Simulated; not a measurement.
Planar faults of In

In-plane lattice held at the perfect crystal's; energies per fault against the perfect crystal. Materials are held in the type named, stable or not.

Level of theory: PBE (plane waves to 420 eV, PAW). No spin–orbit coupling.

```
fault                  layers in the cell  energy (mJ/m²)  excess height (Å)
---------------------  ------------------  --------------  -----------------
extrinsic fault in 3C                  10              15              +0.02
E fault in 2H                          11             -20              -0.02
I1 fault in 2H                         12              -5              -0.01
I2 fault in 2H                         14             -10              -0.03
intrinsic fault in 3C                   8              20              +0.04
twin boundary in 3C                    12              10              +0.01
```
